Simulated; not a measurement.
## How far PBE and PBEsol part for PbS, electrons 1.0×10^21 cm⁻³

The reference is PbS in the rock salt structure (space group Fm-3m, No. 225; a = 6.0092 Å).

(Cell as relaxed with PBE.)

Levels (PAW): PBE (420 eV, scalar-relativistic without spin-orbit coupling); PBEsol (420 eV, no spin-orbit coupling).

Each level relaxes its own structure.

```csv
base,PBE,PBEsol
volume per atom,27.12 Å³,25.71 Å³
lattice parameter a,6.009 Å,5.903 Å
band gap,0.49 eV,0.19 eV
```

It is then changed as follows: electrons 1.0×10^21 cm⁻³, on a uniform background at fixed cell.

```csv
quantity,PBE,PBEsol
Fermi level relative to the doped band's edge (positive inside the band; to 0.05 eV),+0.50 eV,+0.55 eV
gap character,direct at L,direct at L
```

PBE's Fermi level from band edge lies 0.05 eV below PBEsol's; the two agree on the gap character. Neither level is exact; PBEsol is the comparison here, not a measurement.

Carriers are added with a uniform compensating background; total energy and stress of such cells depend on the potential's zero and are not compared; many-body gap narrowing is missing at this level. Spin-orbit coupling, missing from the scalar runs, can matter with Pb. No phonon test of stability was made. The base started in P3_121 and relaxed to Fm-3m at this level. A zero or small gap of PbS can be the functional's error rather than a property of the material.
